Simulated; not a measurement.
Consider Mg$_{2}$Si (space group Fm-3m, No. 225; a = 6.338 Å).

Structures relaxed with r2SCAN (PAW; 500 eV plane waves; without spin-orbit coupling).

Base:

Simulated powder pattern, Cu Kα1, λ = 1.54056 Å (kinematic, ideal powder, no thermal factors, no anomalous dispersion; the 10 strongest lines at most, above 2 %, up to 2θ = 90°):

```json
[
 {"2θ (°)": "24.30", "I/Imax (%)": "36", "hkl": "(111)"},
 {"2θ (°)": "28.14", "I/Imax (%)": "11", "hkl": "(200)"},
 {"2θ (°)": "40.21", "I/Imax (%)": "100", "hkl": "(220)"},
 {"2θ (°)": "47.54", "I/Imax (%)": "15", "hkl": "(311)"},
 {"2θ (°)": "58.17", "I/Imax (%)": "16", "hkl": "(400)"},
 {"2θ (°)": "63.98", "I/Imax (%)": "6.2", "hkl": "(331)"},
 {"2θ (°)": "65.85", "I/Imax (%)": "3.4", "hkl": "(420)"},
 {"2θ (°)": "73.08", "I/Imax (%)": "31", "hkl": "(422)"},
 {"2θ (°)": "78.32", "I/Imax (%)": "4.7", "hkl": "(511)"},
 {"2θ (°)": "86.87", "I/Imax (%)": "9.7", "hkl": "(440)"}
]
```

One thing is altered: every lattice vector is stretched by 3.99 %; the atoms relax in the strained cell.

Problem. Predict the new powder pattern.

Solution. 
Simulated powder pattern, Cu Kα1, λ = 1.54056 Å (kinematic, ideal powder, no thermal factors, no anomalous dispersion; the 10 strongest lines at most, above 2 %, up to 2θ = 90°):

```
2θ (°)  I/Imax (%)    hkl
------  ----------  -----
23.36           35  (111)
27.04           10  (200)
38.61          100  (220)
45.61           15  (311)
55.74           16  (400)
61.25          6.3  (331)
69.86           32  (422)
74.79          4.7  (511)
82.77          9.8  (440)
87.49          4.8  (531)
```

The indices refer to the base's conventional cell; one index is shown for lines that coincide.

Whether these cells are dynamically stable was not tested.
